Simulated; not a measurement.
# W: element substitutions

Start from W in the bcc (W type) structure (space group Im-3m, No. 229).

```
CELL_PARAMETERS angstrom
     -1.58463     1.58463     1.58463
      1.58463    -1.58463     1.58463
      1.58463     1.58463    -1.58463
ATOMIC_POSITIONS crystal
  W  0.00000 0.00000 0.00000
```

Each row replaces one element on all its sites; cell and atoms are relaxed.

Computed with Kohn–Sham DFT with the r2SCAN functional, run with PAW and 500 eV plane waves, spin-orbit coupling left out.

Candidates:
(a) W → Ta
(b) W → Re
(c) W → Ge

Before the change:

* **Lattice parameter a**: 3.169 Å

Q: Order them by lattice parameter a, lowest first.

A: (b) W → Re (3.096 Å), (a) W → Ta (3.305 Å), (c) W → Ge (3.343 Å)

A substituted structure can be a hypothetical phase: it was relaxed in the symmetry of its start and not tested for stability. All four crystals were run without spin polarisation.
